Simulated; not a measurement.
The reference is Ge in the diamond structure (space group Fd-3m, No. 227).

```yaml
crystal:
  lattice:
    - [0.00000, 2.83808, 2.83808]
    - [2.83808, 0.00000, 2.83808]
    - [2.83808, 2.83808, 0.00000]
  atoms:
    - { symbol: Ge, position: [0.50000, 0.50000, 0.50000] }
    - { symbol: Ge, position: [0.75000, 0.75000, 0.75000] }
```

Cartesian axes are those of the cell as printed.

Calculations: PBEsol (PAW, spin-orbit coupling left out).

For the base:

```
Property  Result
--------  ------
Band gap    zero
```

Modification: a free-standing slab of 4 layers (8 atoms, 2 a layer) is cut normal to [110], with 15 Å of vacuum and the in-plane cell held at bulk. The atoms are relaxed from the ideal cut and keep its symmetry, so the two atoms of each layer stay level: buckled or reconstructed faces, which can lie lower in energy and open a gap, were not tried.

Q: How does this affect the band gap?

A: The band gap remains zero.

Q: What happens to the excess energy per area of both faces?

A: The excess energy per area of both faces (slab less bulk energy over the cell's area: twice a surface energy) comes out as 2.61 J/m² (uncertain by up to 0.06 J/m²).

Q: How does this affect the change of the spacing d12 from its bulk value of 2.007 Å?

A: The change of the spacing d12 from its bulk value of 2.007 Å amounts to -0.8 %.

Q: Estimate the effect on the change of the spacing d23 from its bulk value of 2.007 Å.

A: The change of the spacing d23 from its bulk value of 2.007 Å amounts to +2.9 %.

Slab and bulk use different k-meshes, which limits the precision of the excess energy. No phonon test of stability was made. The zero or small gap of Ge can change with the level of theory.
